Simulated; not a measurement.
Antifluorite Na2Te, treated with r²SCAN+rVV10 (plane waves, PAW).

Settings: plane-wave cutoff 560 eV, 8×8×8 k mesh, Fermi–Dirac smearing 0.01 eV, scalar-relativistic PAW data made under PBE.

Cell (relaxed at this level):

```yaml
crystal:
  lattice:
    - [0.00000, 3.61971, 3.61971]
    - [3.61971, 0.00000, 3.61971]
    - [3.61971, 3.61971, 0.00000]
  atoms:
    - { symbol: Na, position: [0.25000, 0.25000, 0.25000] }
    - { symbol: Na, position: [0.75000, 0.75000, 0.75000] }
    - { symbol: Te, position: [0.00000, 0.00000, 0.00000] }
```

**Question.** Predict the band gap.

**Answer.** 
- band gap: 2.64 eV

Spin–orbit coupling is not included; with these elements it can move the gap by several tenths of an eV or more.

The computed numbers hold no vibrational or temperature effects.

The program is a quantum-chemistry and plane-wave code.
